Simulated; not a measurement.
A structure of MoTe2 on MoS2 (MoS2 trigonal-prismatic (1H); MoTe2 trigonal-prismatic (1H); layers strained to one cell) off equilibrium:

```
CELL_PARAMETERS angstrom
      9.46195     0.00000     0.00000
     -4.73097     8.19429     0.00000
      0.00000     0.00000    27.94000
ATOMIC_POSITIONS crystal
  S  0.22222 0.11111 0.32212
  S  0.22222 0.44444 0.32212
  S  0.22222 0.77778 0.32212
  S  0.55556 0.11111 0.32212
  S  0.55556 0.44444 0.32212
  S  0.55556 0.77778 0.32212
  S  0.88889 0.11111 0.32212
  S  0.88889 0.44444 0.32212
  S  0.88889 0.77778 0.32212
  Mo 0.11111 0.22222 0.37795
  Mo 0.11111 0.55556 0.37795
  Mo 0.11111 0.88889 0.37795
  Mo 0.44444 0.22222 0.37795
  Mo 0.44444 0.55556 0.37795
  Mo 0.44444 0.88889 0.37795
  Mo 0.77778 0.22222 0.37795
  Mo 0.77778 0.55556 0.37795
  Mo 0.77778 0.88889 0.37795
  S  0.22222 0.11111 0.43379
  S  0.22222 0.44444 0.43379
  S  0.22222 0.77778 0.43379
  S  0.55556 0.11111 0.43379
  S  0.55556 0.44444 0.43379
  S  0.55556 0.77778 0.43379
  S  0.88889 0.11111 0.43379
  S  0.88889 0.44444 0.43379
  S  0.88889 0.77778 0.43379
  Te 0.76190 0.95238 0.54832
  Te 0.90476 0.38095 0.54832
  Te 0.04762 0.80952 0.54832
  Te 0.19048 0.23810 0.54832
  Te 0.33333 0.66667 0.54832
  Te 0.47619 0.09524 0.54832
  Te 0.61905 0.52381 0.54832
  Mo 0.80952 0.76191 0.61310
  Mo 0.95238 0.19048 0.61310
  Mo 0.09524 0.61905 0.61310
  Mo 0.23810 0.04762 0.61310
  Mo 0.38095 0.47619 0.61310
  Mo 0.52381 0.90476 0.61310
  Mo 0.66667 0.33333 0.61310
  Te 0.76190 0.95238 0.67788
  Te 0.90476 0.38095 0.67788
  Te 0.04762 0.80952 0.67788
  Te 0.19048 0.23810 0.67788
  Te 0.33333 0.66667 0.67788
  Te 0.47619 0.09524 0.67788
  Te 0.61905 0.52381 0.67788
```

The numbers are results of PBE+D3(BJ) (plane waves to 420 eV, PAW), not measurements. Scalar-relativistic, without spin–orbit coupling; the runs are not spin-polarised. Its k-point mesh 4×4×1, Fermi–Dirac width 0.01 eV. A dipole correction is on.

What forces act on the atoms (eV/Å, in the order given)?


| atom | Fx | Fy | Fz |
|---|---|---|---|
| S1 | 0.005 | 0.000 | -0.132 |
| S2 | 0.003 | 0.003 | -0.138 |
| S3 | 0.002 | -0.004 | -0.138 |
| S4 | -0.001 | 0.001 | -0.144 |
| S5 | 0.001 | 0.000 | -0.144 |
| S6 | -0.004 | 0.001 | -0.138 |
| S7 | -0.003 | 0.004 | -0.132 |
| S8 | 0.000 | -0.001 | -0.144 |
| S9 | -0.002 | -0.004 | -0.132 |
| Mo10 | 0.028 | 0.015 | -0.003 |
| Mo11 | -0.015 | -0.004 | 0.038 |
| Mo12 | -0.001 | -0.032 | -0.003 |
| Mo13 | 0.039 | -0.015 | -0.021 |
| Mo14 | 0.011 | -0.012 | 0.038 |
| Mo15 | 0.005 | 0.015 | 0.038 |
| Mo16 | -0.007 | 0.041 | -0.021 |
| Mo17 | -0.032 | -0.027 | -0.021 |
| Mo18 | -0.027 | 0.017 | -0.003 |
| S19 | 0.041 | -0.095 | 0.136 |
| S20 | -0.005 | -0.035 | 0.151 |
| S21 | -0.028 | 0.022 | 0.151 |
| S22 | 0.134 | 0.034 | -0.189 |
| S23 | -0.038 | -0.132 | -0.189 |
| S24 | 0.033 | 0.014 | 0.151 |
| S25 | 0.062 | 0.083 | 0.136 |
| S26 | -0.096 | 0.099 | -0.189 |
| S27 | -0.102 | 0.012 | 0.136 |
| Te28 | 0.021 | -0.043 | 0.322 |
| Te29 | 0.113 | -0.123 | 0.538 |
| Te30 | 0.027 | 0.040 | 0.322 |
| Te31 | -0.048 | 0.004 | 0.322 |
| Te32 | 0.000 | 0.000 | 0.298 |
| Te33 | -0.164 | -0.036 | 0.538 |
| Te34 | 0.050 | 0.160 | 0.538 |
| Mo35 | 0.014 | 0.005 | 0.027 |
| Mo36 | -0.003 | -0.014 | 0.027 |
| Mo37 | 0.008 | 0.003 | -0.033 |
| Mo38 | -0.011 | 0.009 | 0.027 |
| Mo39 | -0.006 | 0.005 | -0.033 |
| Mo40 | -0.002 | -0.008 | -0.033 |
| Mo41 | 0.000 | 0.000 | -0.033 |
| Te42 | 0.000 | 0.001 | -0.275 |
| Te43 | -0.005 | -0.003 | -0.272 |
| Te44 | -0.001 | 0.000 | -0.275 |
| Te45 | 0.001 | -0.001 | -0.275 |
| Te46 | 0.000 | 0.000 | -0.276 |
| Te47 | 0.000 | 0.005 | -0.272 |
| Te48 | 0.005 | -0.003 | -0.272 |
